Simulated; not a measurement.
## A computed series for CaF2: carrier doping

The parent structure is CaF2 in the fluorite structure (space group Fm-3m, No. 225; a = 5.511 Å).

Carriers are added at fixed cell and ideal atomic sites with a uniform background, and without spin polarisation, so holes in the narrow F 2p band can neither spin-polarise nor self-trap as they do in real CaF2; the Fermi–Dirac width is that of 300 K.

Level of theory: DFT with PBE, PAW potentials and a 420 eV plane-wave cutoff, scalar-relativistic without spin-orbit coupling.

Notes on the quantities. Fermi level from band edge: Fermi level relative to the doped band's edge (positive inside the band; to 0.05 eV).

| case | Fermi level from band edge | gap between the host's bands |
|---|---|---|
| undoped | – | 7.14 eV |
| electrons 1.0×10^21 cm⁻³ | +0.60 eV | 7.07 eV |
| electrons 1.5×10^21 cm⁻³ | +0.80 eV | 7.03 eV |
| electrons 7.0×10^21 cm⁻³ | +1.25 eV | 6.76 eV |
| electrons 1.0×10^22 cm⁻³ | +1.40 eV | 6.67 eV |
| holes 1.0×10^21 cm⁻³ | +0.05 eV | 7.22 eV |
| holes 1.5×10^21 cm⁻³ | +0.05 eV | 7.26 eV |
| holes 7.0×10^21 cm⁻³ | +0.15 eV | (withheld) |
| holes 1.0×10^22 cm⁻³ | +0.15 eV | 7.96 eV |

### Question
What belongs in the blanks?

### Answer

- holes 7.0×10^21 cm⁻³, gap between the host's bands: 7.71 eV

Charged cell with a jellium background: band edges are those of the host's band count, energies are not comparable with the neutral cell, and many-body gap narrowing is missing. No phonon test of stability was made.
